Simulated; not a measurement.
```
CELL_PARAMETERS angstrom
      6.53038     0.00000     0.00000
     -3.26519     5.65547     0.00000
      0.00000     0.00000    10.67222
ATOMIC_POSITIONS crystal
  Ga 0.16352 0.33648 0.99261
  Ga 0.16345 0.33655 0.51016
  Ga 0.16352 0.82704 0.99261
  Ga 0.16345 0.82689 0.51016
  Ga 0.67296 0.33648 0.99261
  Ga 0.67311 0.33655 0.51016
  Ga 0.66667 0.83333 0.99904
  Ga 0.66667 0.83333 0.49664
  La 0.33333 0.16667 0.26044
  Ga 0.33333 0.16667 0.74792
  Ga 0.32658 0.66329 0.24477
  Ga 0.33650 0.66825 0.75098
  Ga 0.83671 0.17342 0.24477
  Ga 0.83175 0.16350 0.75098
  Ga 0.83671 0.66329 0.24477
  Ga 0.83175 0.66825 0.75098
  N  0.15023 0.34977 0.17423
  N  0.16389 0.33611 0.69445
  N  0.15023 0.80047 0.17423
  N  0.16389 0.82779 0.69445
  N  0.69953 0.34977 0.17423
  N  0.67221 0.33611 0.69445
  N  0.66667 0.83333 0.18818
  N  0.66667 0.83333 0.68425
  N  0.33333 0.16667 0.47872
  N  0.33333 0.16667 0.93810
  N  0.33117 0.66559 0.43635
  N  0.33807 0.66904 0.93469
  N  0.83441 0.16883 0.43635
  N  0.83096 0.16193 0.93469
  N  0.83441 0.66559 0.43635
  N  0.83096 0.66904 0.93469
```

Calculation: PBE (plane waves to 420 eV, PAW). Scalar-relativistic, without spin–orbit coupling; PBE gaps are too small against experiment. Its k-point mesh 4×4×2, Fermi–Dirac width 0.01 eV.

Task: Give the composition and order of this alloy cell, and its volume, bond lengths and gap.

Result: A 32-atom cell of (Ga,La)N started in the wurtzite structure, site fractions Ga 0.938, La 0.062, short-range order -0.07 in the first shell of the mixed sites (0 is random, a negative value favours unlike neighbours), space group P3m1 at the end, an ordered arrangement that its symmetry holds.
volume per atom: 12.32 Å³
Ga–N bonds: 1.985 Å on average, from 1.931 to 2.045 (60)
La–N bonds: 2.282 Å on average, from 2.266 to 2.330 (4)
structure type: still a distorted wurtzite, each metal atom bonded to four N and each N to four metal atoms
PBE gap over the mesh and listed points off it: 1.04 eV
